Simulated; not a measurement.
The starting structures come from a database of crystals and need not be the phases stable at ambient conditions.

By PBEsol, the system below comes out a metal.

The ballistic (Sharvin) conductance counts the channels at the Fermi level: G/A = (e²/h) × channels of both spins per area.

Input:

```xyz
4
Lattice="3.6027 0.0000 0.0000 0.0000 5.0112 0.0000 1.8013 0.0000 3.1200" Properties=species:S:1:pos:R:3 pbc="T T T"
Ni     0.0000     0.0000     0.0000
Ni     0.0000     2.5056     0.0000
As     1.8013     3.7584     1.0400
As     3.6027     1.2528     2.0800
```

The cell is taken as given; by PBEsol it stands under a pressure of -2.3 GPa.

The current flows along the normal of the first two printed cell vectors, the (100) plane of the conventional cell. No spin-orbit coupling; the value is a mean over 0.1 eV about the Fermi level.

State the ballistic conductance per area according to PBEsol run with an electronic-structure code.

0.90 × 10¹⁵ S/m² for both spins.
